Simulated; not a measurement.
Cell of (Si)7/(GaP)7 zinc blende (110) superlattice on Si, with its geometry taken from a PBE run:

```xyz
28
Lattice="3.8690 0.0000 0.0000 0.0000 5.4673 0.0000 0.0000 0.0000 27.2176" Properties=species:S:1:pos:R:3 pbc="T T T"
Si     0.0000    -0.0663    -0.0012
Si     1.9345     1.2900    -0.0003
Si     1.9345     2.6188     1.9436
Si     0.0000     3.9835     1.9121
Si     0.0000    -0.1076     3.8538
Si     1.9345     1.2585     3.8705
Si     1.9345     2.6232     5.7963
Si     0.0000     3.9897     5.7963
Si     0.0000    -0.1076     7.7389
Si     1.9345     1.2585     7.7222
Si     1.9345     2.6188     9.6491
Si     0.0000     3.9835     9.6805
Si     0.0000    -0.0663    11.5938
Si     1.9345     1.2900    11.5929
Ga     1.9345     2.7712    13.5038
P      0.0000     4.1816    13.5374
Ga     0.0000     0.1191    15.4875
P      1.9345     1.4906    15.5081
Ga     1.9345     2.8430    17.4570
P      0.0000     4.2178    17.4435
Ga     0.0000     0.1103    19.4051
P      1.9345     1.4838    19.4051
Ga     1.9345     2.8430    21.3532
P      0.0000     4.2178    21.3667
Ga     0.0000     0.1191    23.3227
P      1.9345     1.4906    23.3022
Ga     1.9345     2.7712    25.3064
P      0.0000     4.1816    25.2729
```

All values below come from PBE with spin-orbit coupling (plane waves to 420 eV, PAW).  Its k-point mesh 6×5×1, Fermi–Dirac width 0.01 eV.

Q: Give the plane-averaged electrostatic potential energy of an electron along the normal (the smooth PAW potential), about its mean over the cell.

A: (z (Å), V (eV)): (0.000, -4.69); (0.284, -3.07); (0.567, 0.67); (0.851, 3.50); (1.276, 1.79); (1.559, -2.08); (1.843, -4.52); (2.126, -3.86); (2.410, -0.53); (2.693, 2.99); (2.977, 3.65); (3.402, -0.84); (3.686, -4.03); (3.969, -4.43); (4.253, -1.79); (4.536, 2.07); (4.820, 3.76); (5.103, 2.29); (5.529, -3.24); (5.812, -4.67); (6.096, -2.90); (6.379, 0.89); (6.663, 3.58); (6.946, 3.14); (7.371, -2.19); (7.655, -4.55); (7.938, -3.79); (8.222, -0.40); (8.506, 3.07); (8.789, 3.62); (9.073, 1.02); (9.498, -4.09); (9.781, -4.38); (10.065, -1.67); (10.348, 2.16); (10.632, 3.72); (10.915, 2.10); (11.199, -1.74); (11.624, -4.67); (11.908, -2.75); (12.191, 1.10); (12.475, 3.70); (12.758, 3.07); (13.042, 0.22); (13.325, -2.31); (13.751, -2.19); (14.034, 0.51); (14.318, 3.52); (14.601, 4.09); (14.885, 1.79); (15.168, -1.31); (15.452, -2.87); (15.877, -0.94); (16.160, 2.24); (16.444, 4.13); (16.727, 2.86); (17.011, -0.28); (17.295, -2.56); (17.578, -2.65); (18.003, 1.07); (18.287, 3.74); (18.570, 3.72); (18.854, 1.01); (19.137, -1.88); (19.421, -2.91); (19.704, -1.63); (20.130, 2.88); (20.413, 4.13); (20.697, 2.30); (20.980, -0.84); (21.264, -2.75); (21.547, -2.41); (21.973, 1.70); (22.256, 4.01); (22.540, 3.29); (22.823, 0.25); (23.107, -2.33); (23.390, -2.81); (23.674, -1.01); (24.099, 3.46); (24.382, 4.13); (24.666, 1.81); (24.949, -1.34); (25.233, -2.87); (25.517, -2.11); (25.800, 0.57); (26.225, 3.81); (26.509, 2.47); (26.792, -1.35); (27.076, -4.28)
